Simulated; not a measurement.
# Lattice thermal conductivity of zinc blende SiC

Method: the phonon Boltzmann equation with three-phonon and isotope scattering; PBEsol; third-order constants from a 128-atom supercell out to 5.0 Å, harmonic mesh 8×8×8, k mesh 8×8×8, scattering mesh 21×21×21. Another polymorph of this substance is known too; which is more stable was not tested here. Dynamical quadrupoles are not included in the interpolation of the phonons between the solved wave vectors. Unless called populations, κ holds the coherence term between modes besides the Boltzmann populations.

```tsv
T (K)	κ (W/m/K)	κ, relaxation time	coherences (mean)
250	570	540	0.048
300	430	410	0.065
400	290	280	0.086
500	220	210	0.10
600	180	170	0.11
800	130	120	0.13
1000	100	97	0.14
```

```yaml
highest_phonon_frequency: 28.6 THz
exponent n of κ ∝ T⁻ⁿ above 300 K: 1.19
```

Supercell, cutoff and meshes were set by a common rule and not converged for this crystal in particular.

No phase change or melting is allowed for: the numbers belong to this structure as given.

The PAW data sets were generated under PBE and serve the other functionals too.
